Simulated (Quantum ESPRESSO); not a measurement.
Output of a Quantum ESPRESSO run (abridged):

```
     Message from routine setup:
     using ibrav=0 with symmetry is DISCOURAGED, use correct ibrav instead
     G-vector sticks info
     --------------------
     sticks:   dense  smooth     PW     G-vecs:    dense   smooth      PW
     Sum         863     863    257                42837    42837    6929

     bravais-lattice index     =            0
     lattice parameter (alat)  =       7.6458  a.u.
     unit-cell volume          =     898.0588 (a.u.)^3
     number of atoms/cell      =            4
     number of atomic types    =            1
     number of electrons       =        28.00
     number of Kohn-Sham states=           18
     kinetic-energy cutoff     =      50.0000  Ry
     charge density cutoff     =     200.0000  Ry
     scf convergence threshold =      1.0E-08
     mixing beta               =       0.7000
     number of iterations used =            8  plain     mixing
     Exchange-correlation= PBE
                           (   1   4   3   4   0   0   0)

     crystal axes: (cart. coord. in units of alat)
               a(1) = (   0.557569  -0.830131   0.000000 )
               a(2) = (   0.557569   0.830131   0.000000 )
               a(3) = (   0.000000   0.000000   2.170536 )

     reciprocal axes: (cart. coord. in units 2 pi/alat)
               b(1) = (  0.896750 -0.602315  0.000000 )
               b(2) = (  0.896750  0.602315 -0.000000 )
               b(3) = ( -0.000000  0.000000  0.460716 )

     ./Br.upf
     Pseudo is Norm-conserving + core correction, Zval =  7.0
     Using radial grid of 1098 points,  6 beta functions with:

     atomic species   valence    mass     pseudopotential
     Br                7.00    79.90400     Br( 1.00)

      8 Sym. Ops., with inversion, found ( 4 have fractional translation)

   Cartesian axes

     site n.     atom                  positions (alat units)
         1        Br     tau(   1) = (   0.9601337   0.0000000   1.9296067  )
         2        Br     tau(   2) = (   0.7125731   0.0000000   0.8443386  )
         3        Br     tau(   3) = (   0.4025648   0.0000000   1.3261976  )
         4        Br     tau(   4) = (   0.1550042   0.0000000   0.2409295  )

   Crystallographic axes

     site n.     atom                  positions (cryst. coord.)
         1        Br     tau(   1) = (  0.8610000  0.8610000  0.8890000  )
         2        Br     tau(   2) = (  0.6390000  0.6390000  0.3890000  )
         3        Br     tau(   3) = (  0.3610000  0.3610000  0.6110000  )
         4        Br     tau(   4) = (  0.1390000  0.1390000  0.1110000  )

     number of k points=    18  Fermi-Dirac smearing, width (Ry)=  0.0015
                       cart. coord. in units 2pi/alat
        k(    1) = (   0.0000000   0.0000000   0.0000000), wk =   0.0400000
        k(    2) = (   0.0000000   0.0000000  -0.2303578), wk =   0.0400000
        k(    3) = (   0.1793500   0.1204630   0.0000000), wk =   0.1600000
   [... 15 lines left out ...]

     Dense  grid:    42837 G-vectors     FFT dimensions: (  36,  36,  80)

     Initial potential from superposition of free atoms

     starting charge      27.9999, renormalised to      28.0000

     Self-consistent Calculation

     iteration #  1     ecut=    50.00 Ry     beta= 0.70
     Davidson diagonalization with overlap

---- Real-time Memory Report at c_bands before calling an iterative solver
            92 MiB given to the printing process from OS
            58 MiB allocation reported by mallinfo(arena+hblkhd)
------------------
     ethr =  1.00E-02,  avg # of iterations =  6.2

     Threshold (ethr) on eigenvalues was too large:
     Diagonalizing with lowered threshold

     Davidson diagonalization with overlap

---- Real-time Memory Report at c_bands before calling an iterative solver
            98 MiB given to the printing process from OS
            61 MiB allocation reported by mallinfo(arena+hblkhd)
------------------
     ethr =  3.18E-04,  avg # of iterations =  3.7

     total energy              =    -125.84324866 Ry
     estimated scf accuracy    <       0.08334640 Ry

     iteration #  2     ecut=    50.00 Ry     beta= 0.70
     Davidson diagonalization with overlap

---- Real-time Memory Report at c_bands before calling an iterative solver
           107 MiB given to the printing process from OS
            73 MiB allocation reported by mallinfo(arena+hblkhd)
------------------
     ethr =  2.98E-04,  avg # of iterations =  2.0

     total energy              =    -125.85060758 Ry
     estimated scf accuracy    <       0.00254273 Ry

     iteration #  3     ecut=    50.00 Ry     beta= 0.70
     Davidson diagonalization with overlap

---- Real-time Memory Report at c_bands before calling an iterative solver
           108 MiB given to the printing process from OS
            74 MiB allocation reported by mallinfo(arena+hblkhd)
------------------
     ethr =  9.08E-06,  avg # of iterations =  8.3

     total energy              =    -125.85103385 Ry
     estimated scf accuracy    <       0.00024094 Ry

   [... 2 blocks of this kind left out ...]

     iteration #  6     ecut=    50.00 Ry     beta= 0.70
     Davidson diagonalization with overlap

---- Real-time Memory Report at c_bands before calling an iterative solver
           112 MiB given to the printing process from OS
            78 MiB allocation reported by mallinfo(arena+hblkhd)
------------------
     ethr =  9.45E-10,  avg # of iterations =  3.4

     total energy              =    -125.85109302 Ry
     estimated scf accuracy    <       0.00000004 Ry

     iteration #  7     ecut=    50.00 Ry     beta= 0.70
     Davidson diagonalization with overlap

---- Real-time Memory Report at c_bands before calling an iterative solver
           113 MiB given to the printing process from OS
            79 MiB allocation reported by mallinfo(arena+hblkhd)
------------------
     ethr =  1.53E-10,  avg # of iterations =  2.0

     End of self-consistent calculation

          k = 0.0000 0.0000 0.0000 (  5359 PWs)   bands (ev):

   -14.1077 -13.7554 -11.4687 -10.7416  -3.1857  -2.0852  -0.2960  -0.2879
     0.1665   0.2450   0.7602   1.3165   1.6993   1.7193   3.4174   4.2408
     7.7915   8.4697

     occupation numbers
     1.0000   1.0000   1.0000   1.0000   1.0000   1.0000   1.0000   1.0000
     1.0000   1.0000   1.0000   1.0000   1.0000   1.0000   0.0000   0.0000
     0.0000   0.0000

          k = 0.0000 0.0000-0.2304 (  5330 PWs)   bands (ev):

   -13.9498 -13.9498 -11.0951 -11.0951  -2.7113  -2.7113  -0.0358  -0.0358
     0.2051   0.2051   0.8480   0.8480   1.7100   1.7100   3.6975   3.6975
     8.4546   8.4546

     occupation numbers
     1.0000   1.0000   1.0000   1.0000   1.0000   1.0000   1.0000   1.0000
     1.0000   1.0000   1.0000   1.0000   1.0000   1.0000   0.0000   0.0000
     0.0000   0.0000

   [... 16 blocks of this kind left out ...]

     the Fermi energy is     2.2352 ev

!    total energy              =    -125.85109303 Ry
     estimated scf accuracy    <          5.7E-09 Ry
     smearing contrib. (-TS)   =      -0.00000000 Ry
     internal energy E=F+TS    =    -125.85109303 Ry

     The total energy is F=E-TS. E is the sum of the following terms:
     one-electron contribution =     -12.66703257 Ry
     hartree contribution      =      16.88521930 Ry
     xc contribution           =     -41.19936743 Ry
     ewald contribution        =     -88.86991234 Ry

     convergence has been achieved in   7 iterations

     Forces acting on atoms (cartesian axes, Ry/au):

     atom    1 type  1   force =    -0.00780545    0.00000000   -0.01925728
     atom    2 type  1   force =     0.00780545   -0.00000000   -0.01925728
     atom    3 type  1   force =    -0.00780545    0.00000000    0.01925728
     atom    4 type  1   force =     0.00780545    0.00000000    0.01925728

     Total force =     0.041558     Total SCF correction =     0.000204

          total   stress  (Ry/bohr**3)                   (kbar)     P=       12.30
   0.00005357   0.00000000   0.00000000            7.88        0.00        0.00
   0.00000000   0.00009646   0.00000000            0.00       14.19        0.00
   0.00000000   0.00000000   0.00010089            0.00        0.00       14.84

   JOB DONE.
```

What input produced this log?

Other spellings and defaults could give the same log, and not every line can be read from it. The input that was run (DFT, PBE, plane waves, PseudoDojo standard norm-conserving (PBE) pseudopotentials):

```fortran
&control
  calculation = 'scf',
  prefix = 'scf',
  outdir = './work',
  pseudo_dir = './',
  verbosity = 'high',
  tprnfor = .true.,
  tstress = .true.,
/
&system
  ibrav = 0,
  nat = 4,
  ntyp = 1,
  ecutwfc = 50,
  occupations = 'smearing',
  smearing = 'fd',
  degauss = 0.00147,
/
&electrons
  conv_thr = 1e-8,
/
ATOMIC_SPECIES
Br    79.9040  Br.upf
CELL_PARAMETERS angstrom
   2.255904000    -3.358679000     0.000000000
   2.255904000     3.358679000     0.000000000
   0.000000000     0.000000000     8.781912000
ATOMIC_POSITIONS bohr
Br    7.340956126    0.000000000   14.753318184
Br    5.448166045    0.000000000    6.455613918
Br    3.077915402    0.000000000   10.139794612
Br    1.185125321    0.000000000    1.842090347
K_POINTS automatic
5 5 2  0 0 0
```

The starting cell has typed, rounded lattice constants, without a prior relaxation at this level. Its lattice was rescaled by a random factor within 2.5 % of one.
